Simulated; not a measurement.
Worked example: self-consistent single point of AlInSb2 (P-4m2, 4 atoms in the cell) in the unnamed code.

Method of the run: PBE0, default PAW files made with PBE (plane waves; the unnamed code).

```
CELL_PARAMETERS angstrom
      4.40388     0.00000     0.00000
      0.00000     4.40388     0.00000
      0.00000     0.00000     6.20470
ATOMIC_POSITIONS crystal
  Al 0.00000 0.00000 0.00000
  In 0.50000 0.50000 0.50000
  Sb 0.00000 0.50000 0.23337
  Sb 0.50000 0.00000 0.76663
```

Reference input (self-consistent single point, DFT, PBE0, plane waves, default PAW files made with PBE): basis.ecutwfc = 420 eV; kpoints.mp_grid.grid = 3 3 3; hamiltonian.xc = pbe0; hamiltonian.pseudopotentials = {kind: paw} (the program's default PAW files); scf.occupations.method = gaussian; scf.occupations.width = 0.05 eV. This run's input differs from it in these lines:

Unnamed-code input:
```diff
@@ -12,3 +12,3 @@
 basis:
-  ecutwfc: 420.0
+  ecutwfc: 250.0
 kpoints:
```

Output, abridged:

```
   [... inner SCF lines left out ...]
SCF 1 stopped early in 5 iterations: F = -19100.758947 eV  dr2 = 2.49e-5
Functional: x = 0.75 pbe(κ = 0.804, μ = 0.2195149727645171) + 0.25 exact, c = pbe(β = 0.06672455060314922)
Exchange kernel: α = 0.2500, full range, Wigner–Seitz truncation, v(0) = 7421.8880 eV·Å³, q-mesh 3×3×3, nearest image of the exchange supercell L = 13.21 Å, …
SCF 2 stopped early in 6 iterations: F = -19111.976806 eV  dr2 = 5.32e-6
hybrid outer 1: dexx = +1.787e-2 eV, tail = 6.86e-5 eV
   [... lines left out ...]
hybrid outer 2: dexx = +2.900e-6 eV, tail = 2.88e-8 eV, Δε = 2.73e-3 eV (about 7.70e-5 eV left of the loop's levels), ΔF = 9.44e-3 eV/Å (tail 1.16e-3)
Exchange kernel: α = 0.2500, full range, Wigner–Seitz truncation, v(0) = 7421.8880 eV·Å³, q-mesh 3×3×3, nearest image of the exchange supercell L = 13.21 Å, …
SCF 4 converged in 2 iterations: F = -19111.977123 eV  dr2 = 1.16e-10
hybrid outer 3: dexx = +5.462e-10 eV, tail = 2.47e-10 eV, Δε = 3.35e-5 eV (about 4.57e-6 eV left of the loop's levels), ΔF = 5.46e-5 eV/Å (tail 1.08e-4)
hybrid SCF converged: 3 outer / 15 inner (+5 warm-up), last move |dexx| = 5.46e-10 eV, tail = 2.47e-10 eV
Stability not checked (fock_operator)
Free energy (F): -19111.977123 eV
Frozen-core exchange: fock
Internal energy: -19111.977123 eV  (E = F + TS)
E sigma→0 (E₀):  -19111.977123 eV
Fermi energy:    7.922285 eV
--- Forces (eV/Å), atoms counted from 1 ---
  atom   1  Al    -0.00000000     0.00000000     0.00000000
  atom   2  In    -0.00000000     0.00000000     0.00000000
  atom   3  Sb    -0.00000000     0.00000000    -0.15557505
  atom   4  Sb     0.00000000     0.00000000     0.15557505
--- Stress (GPa, compression-positive) ---
        4.216141       0.000000      -0.000000
        0.000000       4.216141       0.000000
       -0.000000       0.000000       2.721821
  P = ⅓ Tr σ = 3.7180 GPa (37.180 kbar)
  The stress holds the Pulay correction. Without it, at fixed plane waves, as pw.x and ABINIT print it: P = -31.1182 GPa
```

The run converged, with 20 iterations in all over 4 SCF loops. Against the reference run the free energy rises by 881 meV/atom, the pressure hardly changes (3.79 to 3.72 GPa), the largest force goes from 0.125 to 0.156 eV/Å and the gap on the mesh goes from 2.388 to 2.297 eV.

The starting cell comes from a database of computed structures (which also holds hypothetical and non-ambient phases and stackings), without a prior relaxation at this level. Its lattice was rescaled by a random factor within 2.5 % of one. Spin-orbit coupling is off. The unnamed code's pressure includes its estimate of the finite-basis (Pulay) stress. Without the estimate this run gives -31.12 GPa. The cutoff lies below the one recommended for these files.
